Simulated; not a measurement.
## How a calculation on BeO (P6_3mc, 12 atoms in the cell) responds to its settings

```yaml
crystal:
  lattice:
    - [2.75413, 0.00000, 0.00000]
    - [-1.37706, 2.38515, 0.00000]
    - [0.00000, 0.00000, 13.51440]
  atoms:
    - { symbol: Be, position: [0.00000, 0.00000, 0.00000] }
    - { symbol: Be, position: [0.00000, 0.00000, 0.50000] }
    - { symbol: Be, position: [0.66667, 0.33333, 0.83325] }
    - { symbol: Be, position: [0.33333, 0.66667, 0.33325] }
    - { symbol: Be, position: [0.66667, 0.33333, 0.16650] }
    - { symbol: Be, position: [0.33333, 0.66667, 0.66650] }
    - { symbol: O, position: [0.00000, 0.00000, 0.87460] }
    - { symbol: O, position: [0.00000, 0.00000, 0.37460] }
    - { symbol: O, position: [0.66667, 0.33333, 0.70785] }
    - { symbol: O, position: [0.33333, 0.66667, 0.20785] }
    - { symbol: O, position: [0.66667, 0.33333, 0.04150] }
    - { symbol: O, position: [0.33333, 0.66667, 0.54150] }
```

Base run A: PBE, PAW files, self-consistent single point.

Its settings: basis.ecutwfc = 420 eV; kpoints.mp_grid.grid = 11 11 2; hamiltonian.xc = pbe; hamiltonian.pseudopotentials = {kind: paw} (the program's default PAW files); scf.occupations.method = gaussian; scf.occupations.width = 0.272 eV.

The starting cell was generated: these elements placed on a structure prototype, without a prior relaxation; it need not be a known phase or ordering of this composition. Its lattice was rescaled by a random factor within 2.5 % of one. In the base run, with a pressure of about -10 GPa the cell is away from its equilibrium volume at this level. The program's pressure includes its estimate of the finite-basis (Pulay) stress.

ΔF is the free energy per atom less that of run A. 

Run A gave: pressure (GPa) -10.34; largest force (eV/Å) 0.069; gap on the mesh (eV) 6.868; iterations 7.

Runs:
- B: scf.mixing.preconditioner: default (the program chose none) → none
- C: scf.mixing.preconditioner: default (the program chose none) → kerker
- D: scf.mixing.preconditioner: default (the program chose none) → kerker_dos
- E: scf.mixing.preconditioner: default (the program chose none) → resta; scf.mixing.eps_inf: default → 10
- F: scf.mixing.preconditioner: default (the program chose none) → ldos
- G: scf.mixing.preconditioner: default (the program chose none) → local_kerker
- H: scf.mixing.preconditioner: default (the program chose none) → kerker; scf.mixing.q_tf: default → 0.2
- I: scf.mixing.preconditioner: default (the program chose none) → kerker; scf.mixing.q_tf: default → 0.5
- J: scf.mixing.preconditioner: default (the program chose none) → kerker; scf.mixing.q_tf: default → 1.5

Which runs reach the base run's state, and which is quickest in iterations?

Runs B, C, D, E, F, G, H, I, J ended on the same solution as A (within 1 meV/atom). The fewest iterations to that state were 7 (A); the most were 10 (C). A and B both ran without a preconditioner and still differ by one iteration, so a difference of one doesn't rank the preconditioners.

| run | ΔF (meV/atom) | pressure (GPa) | largest force (eV/Å) | gap on the mesh (eV) | iterations |
|---|---|---|---|---|---|
| A | 0.00 | -10.34 | 0.069 | 6.868 | 7 |
| B | 0.00 | -10.34 | 0.069 | 6.868 | 8 |
| C | 0.00 | -10.34 | 0.069 | 6.868 | 10 |
| D | 0.00 | -10.34 | 0.069 | 6.868 | 8 |
| E | 0.00 | -10.34 | 0.069 | 6.868 | 9 |
| F | 0.00 | -10.34 | 0.069 | 6.868 | 8 |
| G | 0.00 | -10.34 | 0.069 | 6.868 | 8 |
| H | 0.00 | -10.34 | 0.069 | 6.868 | 8 |
| I | 0.00 | -10.34 | 0.069 | 6.868 | 8 |
| J | 0.00 | -10.34 | 0.069 | 6.868 | 8 |

Keys are those of the program.
